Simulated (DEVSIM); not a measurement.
System: W/Ta2O5/p-Ge capacitor, at 250 K.

```csv
layer (left to right),material,thickness (nm),Na (cm⁻³)
1,Ta2O5,5.70,-
2,Ge,1600,1.4e17
```

Metal gate on the left, work function 4.6 eV. Fixed charge at the semiconductor interface 0 cm⁻² (in units of +e); no interface traps.

The device is made up for the run: typed textbook-type constants, with dimensions and the other settings drawn at random. Values at 300 K; Nc and Nv go as T^1.5, mobilities as T to minus their exponent, the gap by Varshni's rule with the affinity fixed.

```csv
parameter,Ta2O5,Ge
gap (eV),4.4,0.664
affinity (eV),3.3,4
permittivity,24,16
Nc (cm⁻³),-,1.04e19
Nv (cm⁻³),-,6e18
Varshni α (eV/K),-,0.000477
Varshni β (K),-,235
```

Simulated with DEVSIM: 1D Poisson equation in equilibrium, Boltzmann statistics, complete ionisation; no quantum confinement or tunnelling. Metal contacts follow the ideal Schottky-Mott rule: no Fermi-level pinning, no interface dipoles.

The substrate doping was swept, all else fixed.

```json
[
 {"substrate doping (cm^-3)": "7e15", "minimum of the low-frequency capacitance (μF/cm²)": "…", "threshold voltage (band bending 2φF) (V)": "…", "flat-band voltage (V)": "0.06"},
 {"substrate doping (cm^-3)": "1.4e16", "minimum of the low-frequency capacitance (μF/cm²)": "0.0706", "threshold voltage (band bending 2φF) (V)": "0.48", "flat-band voltage (V)": "0.04"},
 {"substrate doping (cm^-3)": "2.8e16", "minimum of the low-frequency capacitance (μF/cm²)": "0.0960", "threshold voltage (band bending 2φF) (V)": "0.50", "flat-band voltage (V)": "0.03"},
 {"substrate doping (cm^-3)": "7e16", "minimum of the low-frequency capacitance (μF/cm²)": "0.141", "threshold voltage (band bending 2φF) (V)": "0.53", "flat-band voltage (V)": "0.01"},
 {"substrate doping (cm^-3)": "1.4e17", "minimum of the low-frequency capacitance (μF/cm²)": "0.192", "threshold voltage (band bending 2φF) (V)": "0.56", "flat-band voltage (V)": "-0.01"},
 {"substrate doping (cm^-3)": "2.8e17", "minimum of the low-frequency capacitance (μF/cm²)": "0.254", "threshold voltage (band bending 2φF) (V)": "0.60", "flat-band voltage (V)": "-0.02"}
]
```

**Question.** Some entries are withheld; supply them.

**Answer.** 
- 7e15, minimum of the low-frequency capacitance (μF/cm²): 0.0531
- 7e15, threshold voltage (band bending 2φF) (V): 0.46
